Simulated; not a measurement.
A geometry from early in the relaxation of a slab of composition TiSi (16 atoms a cell, 8.9 Å from the lowest to the highest atom), built from the crystal TiSi of space group 62, at the in-plane lattice given.

```yaml
crystal:
  lattice:
    - [3.63174, 0.00000, 0.00000]
    - [0.00000, 6.51223, 0.00000]
    - [0.00000, 0.00000, 28.00000]
  atoms:
    - { symbol: Ti, position: [0.75000, 0.32432, 0.33437] }
    - { symbol: Ti, position: [0.25000, 0.67568, 0.28864] }
    - { symbol: Ti, position: [0.24679, 0.17230, 0.42252] }
    - { symbol: Ti, position: [0.75000, 0.82432, 0.37780] }
    - { symbol: Si, position: [0.74834, 0.45708, 0.42710] }
    - { symbol: Si, position: [0.25000, 0.54393, 0.37488] }
    - { symbol: Si, position: [0.25000, 0.04393, 0.33729] }
    - { symbol: Si, position: [0.75000, 0.95607, 0.28571] }
    - { symbol: Ti, position: [0.74185, 0.32049, 0.51214] }
    - { symbol: Ti, position: [0.24890, 0.67700, 0.46768] }
    - { symbol: Ti, position: [0.25749, 0.18029, 0.60286] }
    - { symbol: Ti, position: [0.75554, 0.82573, 0.55602] }
    - { symbol: Si, position: [0.74579, 0.45230, 0.60375] }
    - { symbol: Si, position: [0.24197, 0.54029, 0.55272] }
    - { symbol: Si, position: [0.24946, 0.04554, 0.51638] }
    - { symbol: Si, position: [0.75771, 0.96067, 0.46500] }
```

Slab: 16 atoms; k 8x5x1, smearing 0.1 eV, dipole-corrected; one frame; no symmetry held; no spin, no spin-orbit, no U.

Q: Which of the free atoms feel forces over three tenths of the largest with PBE, and what are they? Held atoms (counted from 1): 1, 2, 4, 6, 7, 8.

A: 

```
atom  Fx (eV/Å)     Fy     Fz
----  ---------  -----  -----
Ti11      -0.20  -0.62  -1.06
Si13       0.12   0.61   0.52
Si16      -0.48  -0.32  -0.24
Si14       0.26   0.04   0.55
Si15       0.14  -0.04   0.45
```
